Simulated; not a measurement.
## PbTe: pressure series

Consider PbTe in the rock salt structure (space group Fm-3m, No. 225; a = 6.5695 Å).

Cell and atoms are relaxed at each pressure.

Calculations: PBE, PAW, 420 eV (no spin-orbit coupling).

```csv
variant,lattice parameter a,hole mass,band gap
base,6.569 Å,"0.49 mₑ along k, 0.092 mₑ across (at L)",0.83 eV
pressure −2 GPa,6.700 Å,"0.58 mₑ along k, 0.11 mₑ across (at L)",0.92 eV
pressure −1 GPa,6.630 Å,"0.53 mₑ along k, 0.10 mₑ across (at L)",0.88 eV
pressure 0.9 GPa,6.521 Å,"0.46 mₑ along k, 0.085 mₑ across (at L)",0.79 eV
pressure 2.1 GPa,6.463 Å,"0.42 mₑ along k, 0.077 mₑ across (at L)",0.73 eV
pressure 4.5 GPa,6.366 Å,"0.36 mₑ along k, 0.064 mₑ across (at L)",0.63 eV
pressure 9 GPa,6.224 Å,"0.26 mₑ along k, 0.046 mₑ across (at L)",0.45 eV
pressure 15 GPa,6.082 Å,–,0.23 eV
pressure 22.5 GPa,5.947 Å,–,zero
```

Spin-orbit coupling, missing from these runs, strongly narrows the gap of PbTe at L, so at low pressure the gaps are much too large and the hole masses across k much too heavy, and the pressure at which the gap closes is too high. Load acts through the strain it causes; cell and atoms are relaxed under it. Masses are band curvatures over ±0.01 Å⁻¹ around the edge. Along k means along the line from Γ to the band edge. Whether these cells are dynamically stable was not tested. No other phases were tried under pressure. The final runs are not spin-polarised. Gaps under 0.05 eV, about the width of the smearing, are given as zero.
